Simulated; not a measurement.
Consider a periodic stack without vacuum, fcc Pd (0 0 1) on tetragonal BaTiO3 (0 0 1) (film strained to the substrate, started from cuts of the bulks and a machine-learned relaxation; slabs Ba4Ti4O12 and Pd12, which can lie off the formulas): substrate slab Ba4Ti4O12, film Pd12, surface cells [[0, 1], [-1, 0]] and [[0, -1], [2, 1]], film strained by +1.1 and +1.1 %, outermost planes OTi/BaO and Pd/Pd as cut, which need not be the usual terminations and can put a slab off its formula. Its start:

```xyz
32
Lattice="3.9857 0.0000 0.0335 0.0000 3.9857 -0.0335 -1.4089 1.4088 29.9901" Properties=species:S:1:pos:R:3 pbc="T T T"
Ba     0.1866     3.7991     3.3380
Ti     2.1895     1.7962     1.3495
O      2.1964     1.7893     3.1736
O      2.2618     3.7131     1.1379
O      0.2727     1.7239     1.1379
Ba     0.1304     3.8553     7.5675
Ti     2.1361     1.8495     5.5523
O      2.1217     1.8640     7.3785
O      2.1556     3.8182     5.3306
O      0.1676     1.8302     5.3307
Ba     0.1201     3.8656    11.7889
Ti     2.1361     1.8497     9.7767
O      2.0943     1.8914    11.6052
O      2.0855     3.8987     9.5640
O      0.0870     1.9002     9.5641
Ba     0.1180     3.8676    16.0855
Ti     2.1360     1.8495    13.9936
O      2.0815     1.9041    15.7973
O      2.0753     3.9088    13.7919
O      0.0768     1.9103    13.7919
Pd    -0.8607     2.8599    21.0996
Pd     1.1258     4.8464    21.0996
Pd     1.1516     2.8341    19.1998
Pd    -0.8545     4.8402    19.1611
Pd    -0.9256     2.9185    24.9871
Pd     1.0672     4.9112    24.9871
Pd     1.1048     2.8808    23.0610
Pd    -0.8895     4.8752    23.0276
Pd    -1.0262     3.0130    28.8966
Pd     0.9726     5.0118    28.8966
Pd     1.0181     2.9676    26.9655
Pd    -0.9729     4.9585    26.9272
```

The start was prepared with a machine-learned potential, and the result is one local minimum, with the in-plane cell held and forces under 0.04 eV/Å; the film can end far from its bulk form.

The numbers are results of PBE (plane waves to 420 eV, PAW), not measurements. Spin–orbit coupling is left out; the runs are not spin-polarised; PBE gaps are too small against experiment. Its k-point mesh 8×8×1, Fermi–Dirac width 0.05 eV.

Predict the relaxed interface: its period, the heights between the slabs and the contacts across them. The area is that of the start, since the in-plane cell is held.


```
Quantity                                                                                   Result
--------------------------------------------------------------------------------  ---------------
interface area                                                                            15.9 Å²
period                                                                                    29.69 Å
heights between the nearest atoms of the two slabs at the two interfaces          3.10 and 2.13 Å
Pd–Ti contacts across the interfaces within 1.22 times the sum of covalent radii   4, mean 3.02 Å
O–Pd contacts across the interfaces within 1.22 times the sum of covalent radii    2, mean 2.13 Å
Ba–Pd contacts across the interfaces within 1.22 times the sum of covalent radii   2, mean 3.41 Å
```
